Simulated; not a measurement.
The reference is Ti3Al (space group P6_3/mmc, No. 194; a = 5.7553 Å, c = 4.6546 Å). Axes: x lies along a and z along c of the hexagonal cell.

All numbers come from PBE (PAW, spin-orbit coupling left out), earlier PAW set.

Strains are applied to the cell and any free atomic positions relax; under biaxial strain the out-of-plane vector relaxes too.

One change was made to it. Results:

The pressure (mean of the normal stresses, compression positive) goes from zero to 2.2 GPa; the energy rises by 4.4 meV/atom; the shortest interatomic distance decreases by 3.76 pm, from 282.4 pm to 278.7 pm; the band gap remains zero.

Which of these changes matches the shifts?
A. uniaxial strain ε_zz = −1.46 %
B. uniaxial strain ε_yy = −1.37 %
C. isotropic strain −0.82 %
D. biaxial strain −1.30 %, plane normal [001], relaxed out of plane

D, biaxial strain −1.30 %, plane normal [001], relaxed out of plane. For comparison, the shortest interatomic distance in the other runs: isotropic strain −0.82 % gives 280.1 pm; uniaxial strain ε_yy = −1.37 % gives 280.1 pm; uniaxial strain ε_zz = −1.46 % gives 281.4 pm.

Stability against distortions was not tested. The final runs are not spin-polarised.
